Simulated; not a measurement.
Take GaAs in the zinc blende structure (space group F-43m, No. 216; a = 5.7456 Å) as the base. Axes: x, y, z lie along the cube axes.

The values are results of PBE (plane waves to 420 eV, PAW, no spin-orbit coupling), not measurements.

Now apply this change: compressive biaxial strain of 0.42 % in the plane normal to [111], as in epitaxy on a mismatched substrate; the out-of-plane cell vector and the atoms relax.

Q: How does this affect the out-of-plane strain?

A: The out-of-plane strain amounts to +0.17 %.

Q: What does the calculation give for the energy relative to the base after the change?

A: The energy rises by 0.4 meV/atom.

Stability against distortions was not tested.

The program is an electronic-structure code.
